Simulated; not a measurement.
Consider the formation energy of MgRh (CsCl type, Pm-3m) from the elements. Reaction: Mg (hcp) + Rh (fcc) → MgRh (CsCl type). Negative: the products are lower in energy. The value is per atom of the solid.

MgRh (CsCl type, Pm-3m), 2 atoms in the cell; this is a cell whose start was taken from, or built on, an entry of a structure database, and that this text hasn't matched to a measured one; spin state with PBE: run without spin, k-point mesh 16×16×16 on the run's own vectors.
```
MgRh
1.0
    3.12376     0.00000     0.00000
    0.00000     3.12376     0.00000
    0.00000     0.00000     3.12376
Mg Rh
1 1
Direct
  0.00000   0.00000   0.00000
  0.50000   0.50000   0.50000
```

Mg (hcp, P6₃/mmc), 2 atoms in the cell, k-point mesh 24×24×12 on the run's own vectors. Conventional cell: a = b = 3.195 Å, c = 5.196 Å, α = β = 90.00°, γ = 120.00°.

Rh (fcc, Fm-3m), 1 atom in the cell; spin state with PBE: run without spin, k-point mesh 26×26×26 on the run's own vectors. Conventional cell: a = b = c = 3.8322 Å, α = β = γ = 90.00°.

Plane-wave PAW calculations with the program, its PAW set soft_1, cutoff 420 eV, 500 eV for r2SCAN. The structures are at rest with PBE; other levels are single points on them. Neutral cells; Fermi-Dirac smearing of at most 0.10 eV in the solids, energies taken to zero width. The lattices are those relaxed with PBE, so at other levels the solids can be strained, which adds to the spread. A dispersion term (D3(BJ), or D4 for r2SCAN) was computed beside these levels and is taken off wherever the name lacks it. Space groups of crystals are read within 0.01 Å. Static lattices, no vibrational contributions.

Problem. What is the computed value (PBE)?

Solution. -0.44 eV/atom, for Mg (hcp) + Rh (fcc) → MgRh (CsCl type).

Problem. List the value at the remaining levels and say how far they part.

Solution. 
```tsv
Method	value (eV/atom)	less PBE
r2SCAN	-0.46	-0.02
```

The levels shown span 0.02 eV/atom, from r2SCAN (-0.46) to PBE (-0.44).
